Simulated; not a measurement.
WSi2 (C11b type), cell Si36W18, started from the crystal, held near 2 GPa [in the run: it stayed crystalline; mean temperature 300 K (target 300 K)]; MD at a mean temperature of 300 K and a mean pressure of 1.9 GPa, 2.6 ps sampled (in preparation the cell's angles were held), k-points: 2x2x2 mesh shifted by half a step, no spin polarisation or spin-orbit coupling.

Prepared at the same level. On the run's last frame a denser k-mesh moved the forces by 0.051 eV/Å rms, the static pressure by 0.10 GPa and the free energy by 3 meV/atom, which is about how far such values are converged. Warnings of the run: stress scf threshold loose, symmetry auto disabled.

Give the Si-Si-W angle; density; coordination of W (bonds up to Si-W 3.34 Å); Si-W-Si angle; coordination of Si (bonds up to Si-Si 2.94, Si-W 3.34 Å) at the level PBE run with an electronic-structure code.


| Quantity | Value |
|---|---|
| Si-Si-W angle | mean 98°, spread 44°, most frequent near 60° |
| density | 9.73 g/cm³ |
| coordination of W (bonds up to Si-W 3.34 Å) | 10.00 (10-fold 100 %) |
| Si-W-Si angle | mean 100°, spread 36°, most frequent near 60° |
| coordination of Si (bonds up to Si-Si 2.94, Si-W 3.34 Å) | 10.00 (10-fold 100 %) |
